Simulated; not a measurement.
A computed series for Pd: response to strain

Consider Pd in the fcc (Cu type) structure (space group Fm-3m, No. 225; relaxed with 0.1 eV smearing).

```
CELL_PARAMETERS angstrom
      0.00000     1.97275     1.97275
      1.97275     0.00000     1.97275
      1.97275     1.97275     0.00000
ATOMIC_POSITIONS crystal
  Pd 0.00000 0.00000 0.00000
```

Cartesian axes are those of the cell as printed.

Strains are applied to the cell and any free atomic positions relax; under stress the whole cell relaxes.

Method: plane-wave PAW DFT at the PBE level (unnamed code 420 eV), no SOC.

Notes on the quantities. energy relative to the base: free energy F.

| variant | energy relative to the base | volume per atom | pressure | space group |
|---|---|---|---|---|
| base | 0 meV/atom | 15.35 Å³ | 0.0 GPa | Fm-3m (No. 225) |
| isotropic strain +0.83 % | +4.8 meV/atom | 15.74 Å³ | -3.9 GPa | Fm-3m (No. 225) |
| uniaxial strain ε_xx = −3.21 % | +11 meV/atom | 14.86 Å³ | 6.0 GPa | I4/mmm (No. 139) |
| uniaxial strain ε_zz = +0.82 % | +0.6 meV/atom | 15.48 Å³ | -1.3 GPa | I4/mmm (No. 139) |
| uniaxial strain ε_zz = +3.76 % | +13 meV/atom | 15.93 Å³ | -5.5 GPa | I4/mmm (No. 139) |
| uniaxial stress, 8 GPa compression along z | +68 meV/atom | 15.35 Å³ | – | I4/mmm (No. 139) |

Stability under load was not tested beyond the relaxation. All final runs are without spin polarisation. Pd lies near a magnetic instability that expansion can trigger; it was not tested. Under uniaxial stress, 8 GPa compression along z the cell changed shape so far that it is another structure.
